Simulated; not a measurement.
# How far PBE and r2SCAN part for VBiO4, pressure 30 GPa

Start from VBiO4 (space group I4_1/a, No. 88; a = 5.166 Å, c = 11.779 Å).

(Cell as relaxed with PBE.)

Levels (PAW): PBE (420 eV, without spin-orbit coupling); r2SCAN (500 eV, without spin-orbit coupling).

Each level relaxes its own structure.

```json
[
 {"base": "volume per atom", "PBE": "13.10 Å³", "r2SCAN": "12.70 Å³"},
 {"base": "lattice parameter a", "PBE": "9.763 bohr", "r2SCAN": "9.678 bohr"},
 {"base": "band gap", "PBE": "2.25 eV", "r2SCAN": "2.46 eV"}
]
```

Modification: a hydrostatic pressure of 30 GPa.

```json
[
 {"quantity": "shortest interatomic distance", "PBE": "3.220 bohr", "r2SCAN": "(withheld)"},
 {"quantity": "c/a ratio", "PBE": "2.214", "r2SCAN": "(withheld)"}
]
```

**Question.** Predict the r2SCAN column.

**Answer.** 
- shortest interatomic distance, r2SCAN: 3.203 bohr
- c/a ratio, r2SCAN: 2.209

PBE's shortest interatomic distance lies 0.017 bohr above r2SCAN's (0.5 %); PBE's c/a ratio lies 0.0058 above r2SCAN's. Neither level is exact; r2SCAN is the comparison here, not a measurement.

With Bi present, leaving out spin-orbit coupling can change the band edges. Load acts through the strain it causes; cell and atoms are relaxed under it. No phonon test of stability was made. Competing high-pressure phases were not computed. V(V) has an empty d shell, so the compound is non-magnetic, and the final runs are not spin-polarised.
